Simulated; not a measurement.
## A series of runs on ZnSe (F-43m, 2 atoms in the cell)

```xyz
2
Lattice="0.0000 2.8324 2.8324 2.8324 0.0000 2.8324 2.8324 2.8324 0.0000" Properties=species:S:1:pos:R:3 pbc="T T T"
Zn     0.0000     0.0000     0.0000
Se     4.2487     4.2487     4.2487
```

Base run A: PBE, harder PAW files (source: dft), self-consistent single point.

Its settings: basis.ecutwfc = 660 eV; kpoints.mp_grid.grid = 5 5 5; hamiltonian.xc = pbe; hamiltonian.pseudopotentials = {kind: paw, source: dft}; scf.occupations.method = fixed.

The starting cell comes from a database of computed structures (which also holds hypothetical and non-ambient phases and stackings), without a prior relaxation at this level. The program's pressure includes its estimate of the finite-basis (Pulay) stress.

ΔF is the free energy per atom less that of run A. A dash stands where there is no value to compare (another energy zero or no entropy term, no result, no spin, no clean gap, or a mesh too coarse for one). Total energies depend on the potentials, the functional and any Hubbard or dispersion term, so they are compared only between runs that share all of them.

At 660 eV the Pulay estimate hardly matters for run A (2.304 GPa without it, 2.308 GPa with it). Run K has a lower cutoff, so its pressure leans more on that estimate.

Runs:
- B: kpoints.mp_grid.grid: 5 5 5 → 2 2 2; hamiltonian.xc: pbe → hse06 [HSE06]
- C: kpoints.mp_grid.grid: 5 5 5 → 2 2 2
- D: kpoints.mp_grid.grid: 5 5 5 → 3 3 3; hamiltonian.xc: pbe → hse06 [HSE06]
- E: kpoints.mp_grid.grid: 5 5 5 → 3 3 3
- F: kpoints.mp_grid.grid: 5 5 5 → 4 4 4; hamiltonian.xc: pbe → hse06 [HSE06]
- G: kpoints.mp_grid.grid: 5 5 5 → 4 4 4
- H: kpoints.mp_grid.grid: 5 5 5 → 2 2 2; hamiltonian.xc: pbe → pbe0 [PBE0]
- I: kpoints.mp_grid.grid: 5 5 5 → 3 3 3; hamiltonian.xc: pbe → pbe0 [PBE0]
- J: kpoints.mp_grid.grid: 5 5 5 → 4 4 4; hamiltonian.xc: pbe → pbe0 [PBE0]
- K: basis.ecutwfc: 660 eV → 460 eV; kpoints.mp_grid.grid: 5 5 5 → 3 3 3; hamiltonian.xc: pbe → hse06 [HSE06]
- L: kpoints.mp_grid.grid: 5 5 5 → 3 3 3; hamiltonian.xc: pbe → b3lyp [B3LYP]
- M: kpoints.mp_grid.grid: 5 5 5 → 3 3 3; hamiltonian.xc: pbe → hse06; hamiltonian.dispersion: default → d3bj [HSE06-D3BJ]

```csv
run,ΔF (meV/atom),pressure (GPa),gap on the mesh (eV),k-points
A,0.00,2.31,1.292,10
B,–,7.22,2.595,3
C,726.1,8.03,1.169,3
D,–,2.54,2.489,4
E,131.1,3.54,1.259,4
F,–,1.57,2.446,8
G,24.3,2.56,1.284,8
H,–,7.04,3.338,3
I,–,2.35,3.187,4
J,–,1.38,3.108,8
K,–,2.60,2.499,4
L,–,5.15,2.729,4
M,–,-0.28,2.489,4
```

Run I against A: The pressure hardly changes (2.31 to 2.35 GPa) and the gap on the mesh goes from 1.292 to 3.187 eV. The near-equal pressures are a coincidence, since the mesh changes along with the functional: on the same 3 3 3 mesh, PBE (run E) gives 3.54 GPa and PBE0 (run I) 2.35 GPa.

Run C against A: The free energy goes up by 726 meV/atom, the pressure goes from 2.31 to 8.03 GPa and the gap on the mesh goes from 1.292 to 1.169 eV.

Left out of this page: 1 run of the series unsound by tests on forces, stress, charge or solver warnings.

Keys are those of the program.
